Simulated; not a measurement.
A 96-atom cell of N on the Si site in 4H silicon carbide, charge 0, off equilibrium (a step of a relaxation). These are PBE, PAW (plane waves to 420 eV) values and carry that method's errors. 2×2×2 shifted k-points, spin-polarised from a moment of 1 μB. The relaxation began from the geometry relaxed at the charge before, with small random moves. Other starts of this defect can end lower.

```
96
Lattice="9.282 0.000 0.000 0.000 10.718 0.000 0.000 0.000 10.129" Properties=species:S:1:pos:R:3 pbc="T T T"
N      0.076     0.136     5.180
Si    -0.002     0.000    10.108
Si     0.000     1.720     2.580
Si     0.001     3.583     7.601
Si     1.562     0.913     7.545
Si     1.563     2.649     5.088
Si     1.537     2.670    10.131
Si     1.537     4.456     2.532
C     -0.012    -0.015     1.875
C      0.024     0.059     6.684
C      0.026     1.588     4.570
C      0.000     3.579     9.504
C      1.532     0.889     9.464
C      1.530     2.658     1.922
C      1.559     2.704     6.977
C      1.532     4.439     4.436
Si     0.000     5.352     5.062
Si    -0.002     5.367    10.129
Si    -0.008     7.147     2.524
Si    -0.001     8.958     7.496
Si     1.544     6.262     7.597
Si     1.519     8.069     5.062
Si     1.537     8.062    10.110
Si     1.524     9.845     2.555
C     -0.004     5.356     1.896
C     -0.001     5.364     6.961
C     -0.008     7.143     4.429
C     -0.004     8.964     9.431
C      1.544     6.264     9.501
C      1.534     8.053     1.893
C      1.551     8.043     6.954
C      1.522     9.897     4.481
Si     3.102     0.015     5.071
Si     3.086     0.003    10.117
Si     3.099     1.785     2.535
Si     3.100     3.588     7.608
Si     4.646     0.907     7.604
Si     4.643     2.694     5.071
Si     4.641     2.685    10.135
Si     4.637     4.470     2.534
C      3.082     0.002     1.894
C      3.112     0.009     6.966
C      3.112     1.795     4.442
C      3.089     3.576     9.514
C      4.639     0.901     9.504
C      4.639     2.684     1.901
C      4.645     2.692     6.970
C      4.636     4.476     4.439
Si     3.078     5.359     5.063
Si     3.089     5.365    10.132
Si     3.081     7.154     2.524
Si     3.099     8.938     7.588
Si     4.642     6.257     7.592
Si     4.634     8.034     5.050
Si     4.640     8.038    10.120
Si     4.635     9.825     2.518
C      3.086     5.359     1.902
C      3.091     5.369     6.963
C      3.070     7.158     4.429
C      3.097     8.935     9.490
C      4.640     6.250     9.497
C      4.636     8.036     1.885
C      4.640     8.041     6.949
C      4.623     9.818     4.421
Si     6.169    -0.002     5.056
Si     6.194     0.002    10.108
Si     6.183     1.783     2.532
Si     6.189     3.584     7.606
Si     7.732     0.904     7.528
Si     7.734     2.634     5.085
Si     7.747     2.666    10.128
Si     7.741     4.452     2.529
C      6.185     0.004     1.880
C      6.176     0.005     6.955
C      6.174     1.784     4.436
C      6.195     3.573     9.511
C      7.753     0.885     9.453
C      7.749     2.656     1.918
C      7.730     2.696     6.968
C      7.752     4.427     4.436
Si     6.196     5.348     5.061
Si     6.192     5.362    10.130
Si     6.189     7.147     2.519
Si     6.181     8.936     7.583
Si     7.736     6.262     7.595
Si     7.730     8.051     5.051
Si     7.739     8.056    10.100
Si     7.723     9.824     2.538
C      6.191     5.355     1.901
C      6.190     5.364     6.960
C      6.191     7.139     4.424
C      6.181     8.934     9.483
C      7.735     6.259     9.498
C      7.736     8.043     1.878
C      7.726     8.040     6.946
C      7.678     9.831     4.429
```

Task: Which atoms (counted from 1) feel the largest forces, and how much energy is released by the end of this relaxation?

Result: 
```
atom     Fx     Fy     Fz  size (eV/Å)
----  -----  -----  -----  -----------
C10    0.17  -0.10   1.38         1.39
N1     0.74   0.00  -0.88         1.14
C96   -0.39  -0.67  -0.41         0.88
C32   -0.63   0.21   0.20         0.70
C11    0.10   0.35  -0.29         0.47
Si86   0.04   0.36  -0.13         0.39
```
Relaxation lowers the energy by 0.41 eV.
